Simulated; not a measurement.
Consider P in the black-P type structure (space group Cmce, No. 64; a = 3.350 Å, b = 9.898 Å, c = 3.827 Å; layered, stacked along the Cartesian y axis).

Method: PBEsol-D3(BJ)/PAW, spin-orbit coupling left out. At this level the relaxation shrinks black P strongly, from 18.99 Å³ per atom in the starting cell to 15.86 Å³, and the relaxed cell has no gap. Real black phosphorus is a narrow-gap semiconductor.

Base values:

| Property | Result |
|---|---|
| Volume per atom | 15.86 Å³ |
| Band gap | zero |

The change: Bi takes the place of P on all its sites; the structure is relaxed again.

Tabulated Pauling electronegativity and covalent radius: P 2.19, 1.07 Å; Bi 2.02, 1.48 Å.

Q: What does the calculation give for the volume per atom after the change?

A: The volume per atom increases by 15.09 Å³ (15.86 Å³ → 30.95 Å³).

Q: Predict the new band gap.

A: The band gap remains zero.

No phonon test of stability was made. For Bi in this form, whether it has been made was not checked. This is not the structure that Bi has at room temperature and ambient pressure.
